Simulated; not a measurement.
## Worked energetics: Si(100)-2x1:H

Periodic model of Si(100)-2x1:H, 5 layers (cell 7.7 x 15.3 Å; k mesh 2x1x1). Calculation: PBE-D3(BJ) (plane waves to 420 eV, PAW). The slab states were run without spin polarisation. Saddle heights at 0 K without zero-point terms (NEB or saddle search) between ends relaxed from single starting guesses; cell and mesh not converged. The saddle order is not shown.

The reaction: the surface fragment of SiH2Cl2 exchanges a second ligand with a neighbouring Si-H group, starting from the surface left by an earlier step (SiH2Cl2 exchanges a ligand with a surface Si-H group and HCl forms), after HCl has left.

Total energies of the cell in eV (only differences have meaning):

```tsv
state	energy (eV)
start	-27552.174
top of the barrier	-27549.852
end	-27550.451
```

### Question
Work out the barrier, the reaction energy, the back barrier, the rate at 523 K and the temperature at which it reaches one per second, for an assumed prefactor of 1e13 per second.

### Answer
Barrier = -27549.852 - (-27552.174) = 2.32 eV. Reaction energy = -27550.451 - (-27552.174) = +1.72 eV. Back barrier = -27549.852 - (-27550.451) = 0.60 eV.
With an assumed prefactor of 1e13 per second, the rate at 523 K (kT = 0.0451 eV) is 1e13 x exp(-2.32 / 0.0451) = about 10^-9.4 per second, and it reaches one per second at T = 2.32 / (8.617e-5 x ln 1e13) = about 900 K. A hydrogen atom moves in this step, so zero-point energy and tunnelling, left out here, usually make it faster, above all at low temperature.
